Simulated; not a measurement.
(Ga,Sc)2O3: GaSc7O12

A 40-atom cell of (Ga,Sc)2O3 started in the beta-gallia structure, site fractions Ga 0.125, Sc 0.875, short-range order 0.00 in the first shell of the mixed sites (0 is random, a negative value favours unlike neighbours), space group P1 at the end.

Calculation: PBE (plane waves to 420 eV, PAW). Spin–orbit coupling is left out; PBE gaps are too small against experiment. Its k-point mesh 3×3×3, Fermi–Dirac width 0.01 eV.

```
Quantity                                                                               Value
----------------------------------------------  --------------------------------------------
volume per atom                                                                     12.89 Å³
O–Sc bonds                                      2.082 Å on average, from 1.964 to 2.295 (70)
Ga–O bonds                                      1.992 Å on average, from 1.869 to 2.173 (10)
PBE gap over the mesh and listed points off it                                       3.89 eV
```

```yaml
crystal:
  lattice:
    - [4.98229, -1.63576, 6.02486]
    - [6.50202, 4.87825, -0.06629]
    - [-1.53918, 6.52088, 6.09376]
  atoms:
    - { symbol: Sc, position: [0.84802, 0.83734, 0.83577] }
    - { symbol: Sc, position: [0.09330, 0.58985, 0.58348] }
    - { symbol: Sc, position: [0.60100, 0.08290, 0.08707] }
    - { symbol: Sc, position: [0.34833, 0.33535, 0.33158] }
    - { symbol: Sc, position: [0.90094, 0.41764, 0.40976] }
    - { symbol: Ga, position: [0.15787, 0.16071, 0.16313] }
    - { symbol: Sc, position: [0.64864, 0.66436, 0.66578] }
    - { symbol: Sc, position: [0.40020, 0.91271, 0.91996] }
    - { symbol: Ga, position: [0.03680, 0.78556, 0.17000] }
    - { symbol: Sc, position: [0.27234, 0.52668, 0.92868] }
    - { symbol: Sc, position: [0.79386, 0.03088, 0.41571] }
    - { symbol: Sc, position: [0.52926, 0.27801, 0.67364] }
    - { symbol: Sc, position: [0.72291, 0.46785, 0.07630] }
    - { symbol: Sc, position: [0.97179, 0.22310, 0.82833] }
    - { symbol: Sc, position: [0.46115, 0.71894, 0.32860] }
    - { symbol: Sc, position: [0.21850, 0.97408, 0.57709] }
    - { symbol: O, position: [0.00520, 0.01214, 0.74529] }
    - { symbol: O, position: [0.24966, 0.76243, 0.49734] }
    - { symbol: O, position: [0.75148, 0.26230, 0.98933] }
    - { symbol: O, position: [0.50542, 0.50872, 0.24011] }
    - { symbol: O, position: [0.74623, 0.23942, 0.50748] }
    - { symbol: O, position: [0.01244, 0.98711, 0.24687] }
    - { symbol: O, position: [0.48859, 0.48945, 0.76047] }
    - { symbol: O, position: [0.23982, 0.73926, 0.01240] }
    - { symbol: O, position: [0.08484, 0.57832, 0.33922] }
    - { symbol: O, position: [0.33605, 0.30537, 0.10353] }
    - { symbol: O, position: [0.83867, 0.81598, 0.59942] }
    - { symbol: O, position: [0.59345, 0.06007, 0.85442] }
    - { symbol: O, position: [0.65855, 0.68847, 0.90080] }
    - { symbol: O, position: [0.90905, 0.43789, 0.64531] }
    - { symbol: O, position: [0.40732, 0.93922, 0.15274] }
    - { symbol: O, position: [0.15945, 0.18685, 0.39476] }
    - { symbol: O, position: [0.42824, 0.90077, 0.68761] }
    - { symbol: O, position: [0.67304, 0.64581, 0.43562] }
    - { symbol: O, position: [0.18180, 0.15342, 0.93945] }
    - { symbol: O, position: [0.93860, 0.37931, 0.18254] }
    - { symbol: O, position: [0.31601, 0.35267, 0.56345] }
    - { symbol: O, position: [0.57558, 0.10378, 0.31588] }
    - { symbol: O, position: [0.06383, 0.59887, 0.81714] }
    - { symbol: O, position: [0.83177, 0.84642, 0.07394] }
```
